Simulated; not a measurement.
Consider this model of liquid or glassy (it is in mid-quench) germanium oxide (Ge₁₈O₃₆). The frame is taken from the quench, at a set temperature of 1035 K (mean kinetic temperature of the ramp that ends there 1097 K), run with the CHGNet potential and a short-range wall. O atoms were pushed apart under 1.9 Å during the dynamics, to hinder bonds among them. The volume is set by the preparation, not predicted. It is a model cell: composition and starting density were chosen by hand, and all elements were melted together. The stretch lasted under a few ps.

```xyz
54
Lattice="9.1495 0.0000 0.0000 0.0000 9.1495 0.0000 0.0000 0.0000 9.1495" Properties=species:S:1:pos:R:3 pbc="T T T"
Ge     1.9730     2.5077     7.8583
Ge     8.9377     5.8641     0.5416
Ge     8.0245     2.5239     8.4390
Ge     2.9682     6.6861     5.1571
Ge     8.9808     1.1980     3.0154
Ge     7.6584     5.9467     3.2139
Ge     5.9213     6.4497     0.7793
Ge     2.9120     6.1560     0.8025
Ge     4.9713     4.8262     4.0023
Ge     7.5581     3.8936     5.5250
Ge     1.5654     2.2731     4.6002
Ge     4.4343     1.6690     3.1865
Ge     0.3432     6.0981     6.9621
Ge     4.6698     7.8788     7.5413
Ge     1.1940     7.7301     2.9513
Ge     0.2292     8.8409     8.1035
Ge     4.8055     1.5600     9.0883
Ge     6.5028     8.9420     2.9180
O      4.4805     7.6017     5.5960
O      1.0311     0.1730     2.0831
O      5.9874     6.7974     8.3220
O      3.3917     7.5719     8.6283
O      1.8590     0.7399     7.9540
O      1.5233     5.2408     0.2520
O      7.8322     7.9066     3.4842
O      2.6735     7.4559     1.9674
O      7.9551     0.6479     8.3765
O      1.7203     3.0789     6.2226
O      4.2853     1.1856     1.5315
O      5.6979     4.0757     5.4874
O      7.8019     4.3262     3.6293
O      6.2399     2.5344     8.9847
O      4.8920     3.3531     2.9038
O      0.2557     7.5586     0.3786
O      2.1321     5.7287     6.4621
O      4.8821     0.5027     7.5964
O      5.7882     8.1644     1.5034
O      3.6154     2.8343     8.3034
O      0.5391     2.6327     8.8597
O      7.3388     5.7525     1.4178
O      3.2263     5.1900     3.9994
O      9.1493     7.8224     6.7603
O      8.3806     5.0644     8.2100
O      0.2660     6.1066     2.6718
O      5.1349     0.2075     3.9346
O      3.1040     1.3817     4.5067
O      4.5678     5.3453     0.7604
O      8.1962     5.3915     5.7639
O      7.5659     1.1538     2.1907
O      8.0726     2.7344     6.6772
O      0.3739     0.7781     4.6605
O      5.9053     6.2436     3.5780
O      0.8859     2.9439     3.1421
O      1.7104     7.6613     4.6612
```

These are PBE, scalar-relativistic without spin-orbit coupling (plane waves to 420 eV, PAW) values and carry that method's errors. Sampling: the zone centre alone; Fermi-Dirac width 0.1 eV; no spin polarisation.

**Question.** What static pressure (without the ions' kinetic part) does the frame have on this sampling and cutoff?

**Answer.** 2.15 GPa

**Question.** Give the forces on the atoms.

**Answer.** 
| atom | Fx | Fy | Fz |
|---|---|---|---|
| Ge1 | 0.69 | -1.64 | -0.77 |
| Ge2 | 2.83 | 0.67 | 0.94 |
| Ge3 | -2.83 | -2.82 | -0.94 |
| Ge4 | 1.88 | -2.56 | 1.03 |
| Ge5 | 5.70 | 0.89 | 0.91 |
| Ge6 | 0.49 | 3.38 | 2.21 |
| Ge7 | -3.54 | 3.16 | 1.83 |
| Ge8 | 1.94 | 2.24 | -1.67 |
| Ge9 | 0.01 | -2.70 | 0.44 |
| Ge10 | -3.63 | -0.51 | -2.15 |
| Ge11 | 1.15 | -1.32 | 2.31 |
| Ge12 | -2.40 | 1.04 | 2.40 |
| Ge13 | -0.35 | -2.03 | -2.44 |
| Ge14 | 0.78 | -0.13 | -1.04 |
| Ge15 | 0.08 | 0.41 | -1.43 |
| Ge16 | 2.16 | 2.20 | 2.64 |
| Ge17 | -1.04 | 1.03 | -3.00 |
| Ge18 | 0.48 | -1.92 | -1.11 |
| O19 | -0.90 | -1.06 | 2.56 |
| O20 | -0.96 | -0.07 | 1.38 |
| O21 | 0.69 | 1.61 | -4.87 |
| O22 | -1.84 | -1.65 | 1.16 |
| O23 | -1.69 | -2.67 | -0.21 |
| O24 | 0.13 | -0.57 | 0.19 |
| O25 | 0.27 | -0.76 | 0.25 |
| O26 | 0.35 | -1.35 | 0.65 |
| O27 | 0.08 | 0.72 | 0.20 |
| O28 | -0.58 | 0.34 | -1.42 |
| O29 | -0.66 | -0.68 | -0.52 |
| O30 | 0.87 | -0.14 | 0.01 |
| O31 | -0.43 | -4.21 | 1.52 |
| O32 | 2.59 | 1.67 | 0.23 |
| O33 | 0.27 | 0.22 | 0.36 |
| O34 | -0.54 | 0.90 | -1.40 |
| O35 | -1.84 | 0.56 | 1.09 |
| O36 | 0.39 | -0.44 | 0.84 |
| O37 | 0.24 | -1.42 | -0.87 |
| O38 | 0.73 | -0.30 | 1.08 |
| O39 | -0.62 | 1.46 | 2.10 |
| O40 | 1.31 | -1.60 | -0.20 |
| O41 | 0.70 | 1.76 | 1.30 |
| O42 | -0.19 | -1.63 | -1.07 |
| O43 | 1.00 | 0.99 | -0.02 |
| O44 | 0.92 | 0.63 | -0.91 |
| O45 | 1.77 | 0.91 | -0.28 |
| O46 | 0.80 | 1.27 | -1.83 |
| O47 | -2.01 | -0.37 | 1.45 |
| O48 | 3.33 | 5.05 | 1.38 |
| O49 | -4.23 | -0.01 | -0.69 |
| O50 | -0.24 | -0.54 | -0.99 |
| O51 | -0.48 | 1.70 | 0.25 |
| O52 | -0.46 | -0.01 | -0.64 |
| O53 | -1.10 | -1.30 | -0.37 |
| O54 | -2.06 | 1.58 | -1.88 |
(forces in eV/Å)
